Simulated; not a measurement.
## Amorphous Ta₁₈O₁₈N₁₈

A CHGNet melt-quench gave the starting glass, which DFT then relaxed. O and N atoms were pushed apart under 1.9 Å during the dynamics, to hinder bonds among them. It is the lowest in DFT energy of 2 quenches. It is a model cell: composition and starting density were chosen by hand, and all elements were melted together. No dispersion term was used.

Methods: PBE, scalar-relativistic without spin-orbit coupling; r2SCAN, scalar-relativistic without spin-orbit coupling. Geometry, pressure, stress and energy are those of the PBE run. Its sampling: a 2×2×2 Γ-centred mesh; Fermi-Dirac width 0.02 eV; no spin polarisation. Other functionals are single points at the zone centre (r2SCAN at 500 eV), free to take moments where seeds were set.

The number of atoms in the cell is 54 and the density (held, not predicted) is 8.51 g/cm³. The volume per atom is 13.72 Å³, the pressure on a 2×2×2 Γ-centred mesh comes out as 4.14 GPa and the largest force and stress component on that mesh (the relaxation ran on the zone centre alone) is 0.27 eV/Å and 5.2 GPa. The gap on a 2×2×2 Γ-centred mesh (PBE) is 1.54 eV. The gap at the zone centre (PBE) is 1.84 eV. The gap at the zone centre (r2SCAN) is 2.09 eV.

Cut-offs for bonds: Ta-Ta 3.12 Å, Ta-O 2.34 Å, Ta-N 2.66 Å, O-O 1.58 Å, O-N 1.64 Å, N-N 1.70 Å. Two cations that share two anions don't count as bonded, nor two that share one unless they lie closer than Ta-Ta 3.04 Å.

```
Item                                                                        Value
---------------------------------  ----------------------------------------------
Mean coordination of Ta by anions  5.28 (2 with 4, 10 with 5, 5 with 6, 1 with 7)
Mean coordination of O                                 2.22 (14 with 2, 4 with 3)
Mean coordination of N                       3.06 (3 with 2, 11 with 3, 4 with 4)
Mean Ta-N bond                               2.054 Å (spread 0.150 Å, 55 counted)
Mean Ta-O bond                               1.991 Å (spread 0.101 Å, 40 counted)
```

Its density started from a set value of 8.51 g/cm³. Cooling (nominally 150 K/ps over its main leg) ran many orders faster than in experiment, which tends to leave more defects and strain. Values belong to this one cell and scatter from quench to quench. The volume was held where the preparation left it, at a PBE pressure of 4.1 GPa. Stress components on the final sampling reach 5.2 GPa. On a 2×2×2 Γ-centred mesh force components of up to 0.27 eV/Å stay, since the relaxation ran on the zone centre alone.
